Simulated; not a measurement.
# By hand: surface energy of the Ga(010) slab, the mean of its two faces

Consider the surface energy of the Ga(010) slab, the mean of its two faces. Reaction: 8 Ga (Cmce) → cell A.

A: a slab of Ga (Cmce) cut along (010), 8 atoms, square cell of 4.58 Å (21.0 Å²), symmetry Pbcm within 0.02 Å, 6.3 Å thick under 16 Å of vacuum, in-plane vectors held at the crystal's; planes from bottom to top: Ga2 × 4; all atoms within 0.5 Å of the crystal's sites, in a cell too small to show a reconstruction; spin state with PBE: run without spin.

Setting: static, neutral cells (PAW) whose structures rest at the PBE level. The program runs with its PAW set soft_1. Other levels take these structures. The lattices are those relaxed with PBE, so at other levels the solids can be strained, which adds to the spread. Larger cells are relaxed on a coarser mesh till forces fall under 0.03 eV/Å, which some starts already meet. A dispersion term (D3(BJ), or D4 for r2SCAN) was computed beside these levels and is taken off wherever the name lacks it. Space groups of crystals are read within 0.01 Å.

Total energies of the cells in eV, at zero smearing width. They compare only within one column; the weights balance every element.

```tsv
cell	atoms	weight	PBE	RPBE
A: Ga(010) slab	8	+1	-30261.85361	-30306.84758
Ga (Cmce)	4	−2	-15132.09263	-15154.39899
```

PBE: (-30261.85361) − 2 × (-15132.09263) = 2.3316 eV; dividing by 2 × 21.003 Å² and converting at 16.022 J/m² per eV/Å² gives 0.89 J/m².

RPBE: (-30306.84758) − 2 × (-15154.39899) = 1.9504 eV; dividing by 2 × 21.003 Å² and converting at 16.022 J/m² per eV/Å² gives 0.74 J/m².
